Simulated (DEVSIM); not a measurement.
Simulated with DEVSIM: 1D drift-diffusion, Boltzmann statistics, complete ionisation; no tunnelling, impact ionisation, image-force lowering or self-heating.

Structure: GaP n-i-p diode, at 300 K.

```csv
layer (left to right),material,thickness (μm),Nd (cm⁻³),Na (cm⁻³),τn (s),τp (s)
1,GaP,0.520,5.3e18,-,2.1e-7,2.1e-7
2,GaP,45.0,-,3.5e13,2.1e-7,2.1e-7
3,GaP,2.50,-,2.5e18,2.1e-7,2.1e-7
```

Left contact: ohmic. Right contact: ohmic. Voltage is applied to the left contact. Recombination: SRH at mid-gap, radiative. Mobility is μmin + (μ − μmin)/(1 + (N/Nref)^α).

This is a model device: material constants are rounded textbook-type values typed into the input, and sizes, dopings and lifetimes were drawn at random. Values at 300 K. The table also holds parameters that only a changed run uses.

```csv
parameter,GaP
gap (eV),2.26
affinity (eV),3.8
permittivity,11.1
Nc (cm⁻³),1.8e19
Nv (cm⁻³),1.9e19
μn (cm²/Vs),250
μp (cm²/Vs),150
"μn,min",10
"μp,min",10
"Nref,n",4.4e18
"Nref,p",1e18
αn,0.8
αp,0.85
B (cm³/s),1e-13
Cn (cm⁶/s),1e-30
Cp (cm⁶/s),1e-30
```

One input was changed, with this effect: potential step across the device at zero bias 2.176 → 2.145 V.

Question: Which change was it?
A) constant mobility in place of the doping-dependent one
B) doping Na of layer 3 2.5e+18 → 7.5e+17 cm^-3
C) Auger recombination switched on
D) minority lifetime in layer 3 2.1e-07 → 6.3e-08 s
E) minority lifetime in layer 1 2.1e-07 → 2.1e-08 s
F) thickness of layer 3 2.5 → 12 μm
G) thickness of layer 1 0.52 → 0.18 μm
H) thickness of layer 2 45 → 220 μm

Answer: B, doping Na of layer 3 2.5e+18 → 7.5e+17 cm^-3
